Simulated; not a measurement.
Worked example: self-consistent single point of CoF2 (Cmm2, 6 atoms in the cell) in the unnamed code.

Method: LDA (PW92), default PAW files made with PBE (plane waves; the unnamed code).

The change in words: lattice scaled by 0.98. Reference geometry:
```xyz
6
Lattice="4.6203 0.0000 0.0000 0.0000 4.6203 0.0000 0.0000 0.0000 3.1832" Properties=species:S:1:pos:R:3 pbc="T T T"
Co     0.0000     0.0000     0.0500
Co     2.3102     2.3102     1.5916
F      1.4061     1.4061     0.0000
F      3.2142     3.2142     0.0000
F      0.9040     3.7163     1.5916
F      3.7163     0.9040     1.5916
```
Moments meant for the start (each program seeds them in its own way; μB, in the order of the atoms Co Co F F F F): 3.0 3.0 0.0 0.0 0.0 0.0.

Reference input (self-consistent single point, DFT, LDA (PW92), plane waves, default PAW files made with PBE): basis.ecutwfc = 30.9 Ry; kpoints.mp_grid.grid = 5 5 7; hamiltonian.xc = lda; hamiltonian.pseudopotentials = {kind: paw} (the program's default PAW files); magnetization.spin_polarized = true; scf.occupations.method = fermi_dirac; scf.occupations.width = 0.0007 Ry. This run's input differs from it in these lines:

```diff
@@ -3,5 +3,5 @@
   lattice:
-    - [4.620302, 0.000000, 0.000000]
-    - [0.000000, 4.620302, 0.000000]
-    - [0.000000, 0.000000, 3.183164]
+    - [4.527896, 0.000000, 0.000000]
+    - [0.000000, 4.527896, 0.000000]
+    - [0.000000, 0.000000, 3.119501]
   atoms:
```

The program printed (abridged):

```
SCF iter   1: F=—  HF=-13307.269052 eV  |F-HF|=—  |Δ(HF+E_count)|=         —  Δρ=4.15e-1 (↑1.32e-1 ↓4.15e-1)  dr2=1.12e2  dr2_m=2.24e1  M=1.061 μB ∫|m|=1.094 μB  β_m=0.30  ethr=3.10e-3  ⟨swp⟩=6.1  Hψ=11356  notcnv=0  defer=1
Mixer restart at iter 1: flushing history
all-band conjugate gradients solve this SCF's bands
preconditioner: auto → Kerker (q_TF=auto, 2.714 Å⁻¹)
   [... lines left out ...]
SCF iter  29: F=—  HF=-13298.693970 eV  |F-HF|=—  |Δ(HF+E_count)|=  5.15e-10  Δρ=1.11e-6 (↑4.40e-7 ↓1.11e-6)  dr2=7.89e-10  dr2_m=1.47e-10  M=6.000 μB ∫|m|=6.020 μB  β_m=0.91  ethr=5.03e-12  ⟨swp⟩=2.0  Hψ=5068  notcnv=0  defer=202
SCF iter  30: F=-13298.693970 eV  HF=-13298.693970 eV  |F-HF|=1.38e-10  |Δ(HF+E_count)|=  6.91e-11  Δρ=7.67e-7 (↑1.74e-7 ↓7.67e-7)  dr2=2.09e-10  dr2_m=8.26e-11  M=6.000 μB ∫|m|=6.020 μB  ethr=1.27e-12  ⟨swp⟩=5.0  Hψ=10770  notcnv=0
SCF 1 converged in 30 iterations: F = -13298.693970 eV  dr2 = 2.09e-10
Magnetization: 6.0000 μB (34.0000 up, 28.0000 down)
Absolute magnetization: 6.0205 μB (∫|ρ↑−ρ↓|, with the PAW one-centre terms)
Spin contamination: 0.0093 ħ² per cell (⟨S²⟩ above its minimum at these occupations)
Per-site moments (μB) at R_I (Å): [(2.494556881489714, 0.8041400127265961), (2.494155757772832, 0.8038859348232402), (0.15790273214047076, 0.8041400127265961), (0.1579027321404708, 0.8041400127265963), (0.15812918012642996, 0.8038859348232402), [...]
Free energy (F): -13298.693970 eV
Internal energy: -13298.690535 eV  (E = F + TS)
E sigma→0 (E₀):  -13298.692252 eV
Entropy (-TS):   -0.003435 eV (-0.572 meV/atom)
Fermi energy:    8.570419 eV
--- Forces (eV/Å), atoms counted from 1 ---
  atom   1  Co     0.00000000     0.00000000    -0.59368543
   [... lines left out ...]
  atom   6  F     -0.07171962     0.07171962     0.28222371
--- Stress (GPa, compression-positive) ---
        0.820773      -0.124601      -0.000000
       -0.124601       0.820773      -0.000000
       -0.000000      -0.000000       0.194769
  P = ⅓ Tr σ = 0.6121 GPa (6.121 kbar)
  The stress holds the Pulay correction. Without it, at fixed plane waves, as pw.x and ABINIT print it: P = -0.5157 GPa
```

The run converged in 30 iterations. Against the reference run the free energy falls by 14.6 meV/atom, the pressure goes from -7.18 to 0.61 GPa, the largest force goes from 0.449 to 0.594 eV/Å and the size of the net moment stays at 1.00 μB/atom.

The starting cell comes from a database of computed structures (which also holds hypothetical and non-ambient phases and stackings), without a prior relaxation at this level. Its lattice was rescaled by up to half a per cent. One atom was moved a little off its site on purpose. For this run, on top of that: lattice scaled by 0.98. Apart from the moved Co atom, this is the rutile structure. Both runs are ferromagnetic and metallic, whereas real rutile CoF2 is an insulator that orders antiferromagnetically at low temperature; the antiferromagnetic order was not run here. The unnamed code's pressure includes its estimate of the finite-basis (Pulay) stress. Without the estimate this run gives -0.52 GPa.

Cost on one core of a shared machine: roughly 70 s.

Keys are those of the unnamed code.
